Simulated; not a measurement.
## InHO2, response to strain

Take InHO$_{2}$ (space group Pnnm, No. 58; a = 4.521 Å, b = 5.282 Å, c = 3.287 Å; a cell from a computed database, its experimental status unchecked) as the base. Axes: x, y, z lie along a, b, c of the conventional cell.

Strains are applied to the cell and any free atomic positions relax; under biaxial strain the out-of-plane vector relaxes too.

Level of theory: PBEsol (PAW, no spin-orbit coupling).

```tsv
variant	band gap	out-of-plane strain	gap character	shortest interatomic distance
base	1.98 eV	–	direct at Γ	2.297 bohr
biaxial strain −3.23 %, plane normal [001], relaxed out of plane	2.13 eV	+3.06 %	indirect, k = (0.286, 0, 0.400) in the run's primitive reciprocal basis → Γ	2.274 bohr
biaxial strain −2.91 %, plane normal [001], relaxed out of plane	2.13 eV	+2.72 %	indirect, k = (0.286, 0, 0.400) in the run's primitive reciprocal basis → Γ	2.276 bohr
biaxial strain −2.04 %, plane normal [001], relaxed out of plane	2.11 eV	+1.85 %	indirect, k = (0.286, 0, 0.400) in the run's primitive reciprocal basis → Γ	2.282 bohr
biaxial strain +1.89 %, plane normal [001], relaxed out of plane	1.78 eV	-1.46 %	direct at Γ	2.312 bohr
```

The shortest distance is O–H. Symmetry holds each H midway between two O atoms in every cell; off-centre H, with one short and one long O–H distance, was not tried. Whether these cells are dynamically stable was not tested.
